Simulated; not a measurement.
An input (PBE/PAW, without spin-orbit coupling):

Input:
```yaml
crystal:
  lattice:
    - [0, 3.8300633838, 3.8300633838]
    - [3.8300633838, -3.8300633838, 3.8300633838]
    - [3.8300633838, 3.8300633838, 0]
  atoms:
    - { symbol: As, position: [0.0074410832, -0.0001280422, -0.0031761744] }
    - { symbol: Rh, position: [-0.0017170447, -0.0012334265, 0.5076842135] }
    - { symbol: Rh, position: [0.1754305222, 0.334004686, 0.1623404058] }
    - { symbol: Rh, position: [0.1619388407, 0.3360136281, 0.6634900736] }
    - { symbol: Rh, position: [0.330570815, 0.6667994603, 0.3415183795] }
    - { symbol: Rh, position: [0.3279088335, 0.6677733676, 0.8399786449] }
    - { symbol: Rh, position: [0.4942095169, 0.0027339468, 0.0021387259] }
    - { symbol: Rh, position: [0.5078425647, 0.0038931265, 0.4887687077] }
    - { symbol: Rh, position: [0.673415697, 0.3342433486, 0.1588818492] }
    - { symbol: Rh, position: [0.6624523329, 0.3331986292, 0.6710183209] }
    - { symbol: Rh, position: [0.8394051031, 0.6664694644, 0.3288339147] }
    - { symbol: Rh, position: [0.8427411217, 0.6690125532, 0.82428358] }
basis: { ecutwfc: 420, ecutrho_ratio: 4, xc_grid: 2, fft_grid_basis: typed }
kpoints: { mp_grid: { grid: [7, 5, 7] } }
hamiltonian:
  xc: pbe
  dispersion: none
  pseudopotentials: { kind: paw }
scf: { occupations: { method: fermi_dirac, width: 0.05 }, convergence: { dr2_threshold: 0.0000000012 } }
relax: { f_tol: 0.02, max_steps: 45 }
output: { forces: true, stress: true }
checkpoint: { write: state.ck, write_every: 1000 }
```

Q: Which symmetry and how many k-points will the program report, and about how many plane waves at Γ?

A: Space group P1 (ITA 1) with 1 operations, k-points 123 of 245, and 3221 plane waves at Γ.

Q: And the final pressure?

A: 1.55 GPa (compression positive).

In so small a cell the defect repeats every few ångströms: this is an ordered compound, not a dilute defect. The final runs are not spin-polarised. The cell was made from Rh in the fcc (Cu type) structure (space group Fm-3m, No. 225) by this change: As on a Rh site. The defect cell is not spin-polarised.
